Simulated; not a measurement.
Start of a relaxation of (ZnS)1/(ZnTe)1 zinc blende (001) superlattice on ZnTe:

```yaml
crystal:
  lattice:
    - [4.36992, 0.00000, 0.00000]
    - [0.00000, 4.36992, 0.00000]
    - [0.00000, 0.00000, 5.55950]
  atoms:
    - { symbol: Zn, position: [0.00000, 0.00000, 0.00000] }
    - { symbol: S, position: [0.50000, 0.00000, 0.22210] }
    - { symbol: Zn, position: [0.50000, 0.50000, 0.44419] }
    - { symbol: Te, position: [0.00000, 0.50000, 0.72210] }
```

All values below come from PBE (plane waves to 420 eV, PAW). Spin–orbit coupling is left out. Its k-point mesh 6×6×4, Fermi–Dirac width 0.01 eV.

Held fixed: cell quantities a, b, angles; free forces relaxed under 0.02 eV/Å.

**Question.** What does it relax into, and how much energy is released?

**Answer.** The energy falls by 0.018 eV, and the end has space group P-4m2, which the start had and the run cannot lower.

```yaml
crystal:
  lattice:
    - [4.36992, 0.00000, 0.00000]
    - [0.00000, 4.36992, 0.00000]
    - [0.00000, 0.00000, 5.38497]
  atoms:
    - { symbol: Zn, position: [0.00000, 0.00000, 0.00402] }
    - { symbol: S, position: [0.50000, 0.00000, 0.22210] }
    - { symbol: Zn, position: [0.50000, 0.50000, 0.44018] }
    - { symbol: Te, position: [0.00000, 0.50000, 0.72210] }
```
